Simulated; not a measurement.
Run on Se (P3_121, 3 atoms in the cell): dielectric-response calculation.

Method: LDA (PW92), default PAW files made with PBE (plane waves).

```
Se
1.0
    2.19156    -3.79589     0.00000
    2.19156     3.79589     0.00000
    0.00000     0.00000     4.96485
Se
3
Direct
  0.00000   0.22500   0.66667
  0.77500   0.77500   0.00000
  0.22500   0.00000   0.33333
```

Reference input (self-consistent single point, DFT, LDA (PW92), plane waves, default PAW files made with PBE): basis.ecutwfc = 420 eV; kpoints.mp_grid.grid = 7 7 5; hamiltonian.xc = lda; hamiltonian.pseudopotentials = {kind: paw} (the program's default PAW files); scf.occupations.method = fermi_dirac; scf.occupations.width = 0.01 eV. This run's input differs from it in these lines:

Input:
```diff
@@ -11,3 +11,3 @@
 basis:
-  ecutwfc: 420.0 eV
+  ecutwfc: 250.0 eV
 kpoints:
@@ -21,8 +21,4 @@
   occupations:
-    method: fermi_dirac
-    width: 0.01 eV
-output:
-  forces: true
-  eigenvalues: true
-  stress: true
+    method: fixed
+dielectric: {}
```

The program printed (abridged):

```
SCF iter   1: F=—  HF=-16148.605411 eV  |F-HF|=—  |Δ(HF+E_count)|=         —  Δρ=4.54e-3  dr2=6.77e-3  ethr=1.77e-3  ⟨swp⟩=4.0  Hψ=11462  notcnv=0  defer=283
all-band conjugate gradients solve this SCF's bands
preconditioner: auto → Resta (q_TF=auto, 2.492 Å⁻¹)
SCF iter   2: F=—  HF=-16148.472190 eV  |F-HF|=—  |Δ(HF+E_count)|=   1.33e-1  Δρ=3.89e-3  dr2=9.31e-3  ethr=1.41e-5  ⟨swp⟩=3.0  Hψ=7996  notcnv=0  defer=369
   [... lines left out ...]
SCF iter   5: F=—  HF=-16148.460026 eV  |F-HF|=—  |Δ(HF+E_count)|=   1.22e-5  Δρ=2.04e-5  dr2=4.95e-7  ethr=5.49e-8  ⟨swp⟩=3.0  Hψ=6750  notcnv=0  defer=123
SCF iter   6: F=—  HF=-16148.460027 eV  |F-HF|=—  |Δ(HF+E_count)|=   6.48e-7  Δρ=7.08e-6  dr2=6.10e-8  ethr=1.03e-9  ⟨swp⟩=2.0  Hψ=4038  notcnv=0  defer=123
SCF iter   7: F=—  HF=-16148.460027 eV  |F-HF|=—  |Δ(HF+E_count)|=   3.51e-8  Δρ=7.55e-7  dr2=5.53e-10  ethr=1.27e-10  ⟨swp⟩=2.0  Hψ=4191  notcnv=0  defer=123
SCF iter   8: F=-16148.460027 eV  HF=-16148.460027 eV  |F-HF|=5.46e-12  |Δ(HF+E_count)|=  2.44e-10  Δρ=1.21e-7  dr2=1.40e-11  ethr=1.00e-12  ⟨swp⟩=8.5  Hψ=10664  notcnv=0
SCF 1 converged in 8 iterations: F = -16148.460027 eV  dr2 = 1.40e-11
DFPT response loops at Γ: preconditioner auto → Resta (q_TF=auto, 2.492 Å⁻¹)  ε∞=7.2 (no band partly filled) …
── the response to a field inside a basis, on 8×8×6 k-points: an SCF that follows is theirs, and a resumed run solves both again ──
Crystal: 3 atoms, lattice volume = 82.604 Å³
Bands: 25, of which v1, the nominal top of the filled ones, is band 24 counted from 1 (23 counted from 0)
k-points: 108 of 384 (irreducible under 2 space group operations, time reversal used)
Initial density: handed on by an earlier stage of this run
   [... lines left out ...]
Free energy (F): -16148.460027 eV
Fermi energy:    6.351165 eV
   [... lines left out ...]
         0.00000   -0.81702   -0.00000
    site 2:
        -0.42957   -0.74404    0.35847
        -0.74404    0.42957    0.20696
         0.70756    0.40851    0.00000
  Z* charge neutrality: 3.956e-2 e pre-enforcement
  solved inside a basis spanned on kpoints, on 8×8×6 k-points, its susceptibility summed on 12×12×10: ε∞ is read to err by 9.6e-2, Z* by 5.6e-2 e (field_mesh …
```

The run converged in 14 iterations. 

Summary of the result:
```
Property                                                                                                      Value
----------------------------------------------------------------------------------------  -------------------------
Free energy E − TS (on the zero of these files)                                                      -16148.4600 eV
Top of the valence band (on the code's own zero)                                                            6.35 eV
Gap on the k-point mesh                                                                                     1.16 eV
ε∞ at this k-point mesh, which may be far from converged in small-gap cells (xx, yy, zz)           9.83, 9.83, 15.0
Born charges at this mesh (mean of the diagonal, e)                                       Se 0.00, Se 0.00, Se 0.00
```

The starting cell has typed, rounded lattice constants, without a prior relaxation at this level. Its lattice was rescaled by up to half a per cent. The cutoff lies below the one recommended for these files.

Cost on one core of a shared machine: roughly 2 min.
